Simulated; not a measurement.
# Competing hops of interstitial H in monoclinic ZrO2 with all lengths changed by -1 %, charge state -1

Consider interstitial H in monoclinic ZrO2 with all lengths changed by -1 %, charge state -1. Calculation: PBE, PAW (plane waves to 420 eV).

Settings: 96 host sites, the strained lattice (strain from the relaxed PBE one, atoms relaxed), the Γ point alone, smearing 0.01 eV, spin-restricted, no image-charge correction. Energies are static. The charge state is imposed; whether it is stable for some Fermi level was not computed. Sites that were not tried may lie lower. At the higher sites, not at the one in the table, about 1.0 electron(s) of the cell lie at energies of the host's conduction band, so they may not be on the defect. On the k-point mesh the defect's levels are only partly filled at one site or more.

Barriers: single points on a 2×2×2 k-point mesh shifted by half a step at the bands' geometries.

```
Route                                        Start site over the lowest site run (eV)  Hop (Å)  Forward barrier (eV)  Backward barrier (eV)                                                  Neighbours at the start                                                  Neighbours at the saddle                        Saddle order  Forward, on the band's own sampling (eV)
-------------------------------------------  ----------------------------------------  -------  --------------------  ---------------------  -----------------------------------------------------------------------  ------------------------------------------------------------------------  ----------------------------------  ----------------------------------------
several atoms move together, H the farthest                                      0.00     2.79                  0.48                   0.48  O at 2.15, 2 O at 2.16, O at 2.29; Zr at 1.99, Zr at 2.05, Zr at 2.39 Å  2 O at 2.26, 2 O at 2.30, O at 2.65, O at 2.66; Zr at 2.07, Zr at 2.08 Å  not checked, on a symmetry element                                      0.48
```

Paths come from nudged elastic bands with a climbing image.  A band can be held on a symmetry element, so unchecked saddle points there may be too high. A further band (one H atom jumps by itself, 2.55 Å) gave 1.40 eV forward on its own sampling, 2.85 eV above the lowest site run, but at one of its points the charge lies in the host's bands or the defect's levels are part-filled, so it is not taken as a result.
